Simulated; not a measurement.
The parent structure is MgTe in the wurtzite structure (space group P6_3mc, No. 186; a = 4.6085 Å, c = 7.5007 Å).

One thing is altered: a negative pressure of −1 GPa.

Levels (PAW): PBE (420 eV, spin-orbit coupling left out); HSE06 (420 eV, no spin-orbit coupling); PBE+SOC (420 eV, spin-orbit coupling included).

One geometry, relaxed with PBE, under each level:

Notes on the quantities. band gap:  direct at Γ (in PBE the top valence band curves slightly upwards in the plane, so its maximum may lie just off Γ, with next to no effect on the gap); electron mass: principal values.

The valence-band top lists the three highest levels at Γ (Kramers pairs under SOC), from the VBM.

```tsv
level	band gap	lowest conduction level above the VBM at special points	valence-band top at Γ	electron mass	pressure
PBE	2.23 eV	Γ 2.23 eV; M 3.19 eV; L 3.19 eV	0.00, -0.01, -0.01 eV	–	-10.1 kbar
HSE06	___	___	–	–	–
PBE+SOC	1.97 eV	Γ 1.97 eV; M 2.93 eV; L 2.93 eV; A 3.03 eV	0.00, 0.00, -0.48 eV	0.15, 0.17, 0.17 mₑ	-9.9 kbar
```

**Question.** Give the withheld HSE06 results.

**Answer.** 
- HSE06, band gap: 3.07 eV
- HSE06, lowest conduction level above the VBM at special points: Γ 3.07 eV; M 3.94 eV; L 3.97 eV

Higher levels are single points at the geometry relaxed with the first level. The hybrid gap comes from the SCF mesh plus the semilocal run's edge points and a few special points and is an upper bound. The spin-orbit shifts are approximate. With Te present, leaving out spin-orbit coupling can shift gaps and masses markedly. Effective masses come from finite differences of ±0.01 Å⁻¹. No symmetry-breaking start was tried, so stability is untested.
